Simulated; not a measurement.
Base system: InP in the zinc blende structure (space group F-43m, No. 216; a = 5.9598 Å). Axes: x, y, z lie along the cube axes.

(Cell as relaxed with PBE.)

Levels (PAW, earlier PAW set): PBE (420 eV, no spin-orbit coupling); PBEsol (420 eV, spin-orbit coupling left out).

Each level relaxes its own structure.

```csv
base,PBE,PBEsol
volume per atom,26.46 Å³,25.40 Å³
lattice parameter a,11.262 bohr,11.109 bohr
band gap,0.44 eV,0.57 eV
```

It is then changed as follows: biaxial strain −3.70 %, plane normal [001], relaxed out of plane (Cartesian); in-plane vectors clamped, the third vector and the atoms free.

| quantity | PBE | PBEsol |
|---|---|---|
| band gap | 0.49 eV | 0.59 eV |
| energy relative to the base (free energy F) | +21 meV/atom | +21 meV/atom |
| electron mass | 0.062 mₑ out of plane, 0.042 mₑ in plane (at Γ) | 0.069 mₑ out of plane, 0.049 mₑ in plane (at Γ) |

PBE's band gap lies 0.10 eV below PBEsol's; the two agree on the energy relative to the base. Neither level is exact; PBEsol is the comparison here, not a measurement.

Effective masses come from finite differences of ±0.01 Å⁻¹. Whether these cells are dynamically stable was not tested.
